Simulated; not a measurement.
The work function (top / bottom face where they differ) in a series of structures.

Cell A: a slab of Mo (bcc, Im-3m) cut along (110), 8 atoms, oblique cell of 3.16 × 2.74 Å (7.1 Å²), symmetry Cmme, 15.5 Å thick under 16 Å of vacuum, in-plane vectors held at the crystal's; planes from bottom to top: Mo × 8; all atoms within 0.5 Å of the crystal's sites, so no reconstruction; spin state with PBE: run without spin, k-point mesh 18×21×1.
```
Mo
1.0
    3.16109     0.00000     0.00000
    1.58054     2.23523     0.00000
    0.00000     0.00000    31.64658
Mo
8
Direct
  0.50000   0.00000   0.25559
  0.00000   0.00000   0.32298
  0.50000   0.00000   0.39401
  0.00000   0.00000   0.46467
  0.50000   0.00000   0.53533
  0.00000   0.00000   0.60599
  0.50000   0.00000   0.67702
  0.00000   0.00000   0.74441
```

Cell B: a slab of Mo (bcc, Im-3m) cut along (110), 33 atoms, oblique cell of 6.32 × 5.48 Å (28.3 Å²), symmetry Cm, 16.6 Å thick under 16 Å of vacuum, in-plane vectors held at the crystal's; planes from bottom to top: Mo4 × 8 | H; added, foreign or displaced atoms, above the top plane: H bound to 3 Mo at 1.95–2.03 Å; spin state with PBE: run without spin, k-point mesh 7×8×1.
```xyz
33
Lattice="6.3222 0.0000 0.0000 3.1611 4.4705 0.0000 0.0000 0.0000 32.4738" Properties=species:S:1:pos:R:3 pbc="T T T"
Mo     6.3223     2.2337     8.0810
Mo     3.1614     2.2337     8.0814
Mo     4.7420    -0.0013     8.0802
Mo     1.5809    -0.0015     8.0806
Mo     0.0002    -0.0015    10.2128
Mo     3.1613    -0.0015    10.2128
Mo     1.5808     2.2339    10.2114
Mo     4.7418     2.2335    10.2113
Mo     6.3222     2.2337    12.4615
Mo     3.1615     2.2336    12.4614
Mo     4.7420    -0.0015    12.4595
Mo     1.5808    -0.0015    12.4595
Mo     0.0001    -0.0015    14.6981
Mo     3.1613    -0.0012    14.6984
Mo     1.5807     2.2345    14.6964
Mo     4.7418     2.2332    14.6963
Mo     6.3222     2.2343    16.9346
Mo     3.1609     2.2346    16.9349
Mo     4.7417    -0.0005    16.9355
Mo     1.5807    -0.0008    16.9332
Mo    -0.0010     0.0006    19.1714
Mo     3.1621    -0.0004    19.1710
Mo     1.5810     2.2337    19.1688
Mo     4.7420     2.2355    19.1705
Mo     6.3244     2.2340    21.4232
Mo     3.1588     2.2336    21.4221
Mo     4.7417    -0.0071    21.4042
Mo     1.5802     0.0010    21.4200
Mo    -0.0118    -0.0244    23.5831
Mo     3.1661    -0.0238    23.5828
Mo     1.5813     2.2603    23.5719
Mo     4.7446     2.2167    23.5394
H      1.5792     0.6370    24.6497
```

Cell C: a slab of Mo (bcc, Im-3m) cut along (110), 9 atoms, oblique cell of 3.16 × 2.74 Å (7.1 Å²), symmetry Cm, 16.6 Å thick under 16 Å of vacuum, in-plane vectors held at the crystal's; planes from bottom to top: Mo × 8 | H; added, foreign or displaced atoms, above the top plane: H bound to 3 Mo at 1.91–2.02 Å; spin state with PBE: run without spin, k-point mesh 18×21×1.
```
Mo8H
1.0
    3.16109     0.00000     0.00000
    1.58054     2.23523     0.00000
    0.00000     0.00000    32.47384
Mo H
8 1
Direct
  0.49963   0.00070   0.24830
  0.99968   0.00059   0.31390
  0.49966   0.00062   0.38308
  0.99972   0.00052   0.45199
  0.49935   0.00129   0.52081
  0.99933   0.00136   0.58967
  0.50130   0.99744   0.65862
  0.01164   0.97678   0.72621
  0.36469   0.27070   0.75918
```

Computed with an electronic-structure code (plane waves, PAW), the program's default PAW set, cutoff 420 eV, 500 eV for r2SCAN. The structures are at rest with PBE, within the held lattices; other levels are single points on them. Neutral cells; Fermi-Dirac smearing of at most 0.10 eV in the solids, energies taken to zero width. The lattices are those relaxed with PBE, so at other levels the solids can be strained, which adds to the spread. Larger cells are relaxed from a start prepared with the learned potential CHGNet, on a coarser mesh till forces fall under 0.03 eV/Å, which some starts already meet. Cells are local rest points, mostly with their start's symmetry. No correction for cell size. The runs are scalar-relativistic, without spin-orbit coupling. A dispersion term ran beside these levels; it doesn't touch the electrons. Vacuum level less Fermi level; the slabs are metallic.

Task: Give the work function (top / bottom face where they differ) (eV) at the level PBE, cell by cell.

Result: 
| cell | PBE |
|---|---|
| A | 4.55 |
| B | 4.58 / 4.55 |
| C | 4.61 / 4.54 |

With PBE the top face's value is lowest for A and highest for C.

Task: Does the picture change with the functional?

Result: 
```
cell       r2SCAN
----  -----------
A            4.59
B            4.60
C     4.61 / 4.57
```

With r2SCAN the top face's value differs by no more than 0.02 eV between the cells.

The program is a quantum-chemistry and plane-wave code.
